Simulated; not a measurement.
**Pb, response to strain**

The reference is Pb in the fcc (Cu type) structure (space group Fm-3m, No. 225; a = 5.040 Å; relaxed with 0.1 eV smearing). Axes: x, y, z lie along the cube axes.

Strains are applied to the cell and any free atomic positions relax.

Calculations: PBE (PAW; 420 eV plane waves; without spin-orbit coupling).

Notes on the quantities. energy relative to the base: free energy F.

```
change                          shortest interatomic distance  energy relative to the base
------------------------------  -----------------------------  ---------------------------
base                                                  3.564 Å                   0 meV/atom
uniaxial strain ε_zz = −2.50 %                        3.520 Å                +3.1 meV/atom
uniaxial strain ε_zz = −2.00 %                        3.528 Å                +2.0 meV/atom
uniaxial strain ε_zz = −1.50 %                        3.537 Å                +1.1 meV/atom
uniaxial strain ε_zz = −0.50 %                        3.555 Å                +0.1 meV/atom
uniaxial strain ε_zz = +0.50 %                        3.564 Å                +0.1 meV/atom
uniaxial strain ε_zz = +1.00 %                        3.564 Å                +0.5 meV/atom
uniaxial strain ε_zz = +1.50 %                        3.564 Å                +1.0 meV/atom
uniaxial strain ε_zz = +2.00 %                        3.564 Å                +1.8 meV/atom
uniaxial strain ε_zz = +3.00 %                        3.564 Å                +4.0 meV/atom
```

No phonon test of stability was made.
